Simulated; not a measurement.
## How far PBE and PBEsol part for Ag2O, pressure 10 GPa

Take Ag2O (space group Pn-3m, No. 224; a = 4.812 Å) as the base.

(Cell as relaxed with PBE.)

Levels (PAW): PBE (420 eV, no spin-orbit coupling); PBEsol (420 eV, no spin-orbit coupling).

Each level relaxes its own structure.

```csv
base,PBE,PBEsol
volume per atom,18.58 Å³,17.38 Å³
lattice parameter a,4.812 Å,4.707 Å
band gap,zero,zero
```

The change: a hydrostatic pressure of 10 GPa.

| quantity | PBE | PBEsol |
|---|---|---|
| electron mass | 0.58 mₑ (at Γ) | … |
| lattice parameter a | 4.643 Å | … |
| band gap | 0.11 eV | … |
| hole mass (degenerate bands, along [100]) | 0.15, 2.0, 2.0 mₑ (at Γ) | … |

**Question.** What does PBEsol give?

**Answer.** 
- electron mass, PBEsol: 0.62 mₑ (at Γ)
- lattice parameter a, PBEsol: 4.567 Å
- band gap, PBEsol: 0.16 eV
- hole mass (degenerate bands, along [100]), PBEsol: 0.12, 1.9, 1.9 mₑ (at Γ)

PBE's lattice parameter a lies 0.0754 Å above PBEsol's (1.7 %); PBE's band gap lies 0.05 eV below PBEsol's. Neither level is exact; PBEsol is the comparison here, not a measurement.

Load acts through the strain it causes; cell and atoms are relaxed under it. Masses are band curvatures over ±0.01 Å⁻¹ around the edge. Whether these cells are dynamically stable was not tested. No other phases were tried under pressure. No Hubbard U is applied, and correlation can decide whether such a compound is a metal. All final runs are without spin polarisation. The zero or small gap of Ag2O can change with the level of theory.
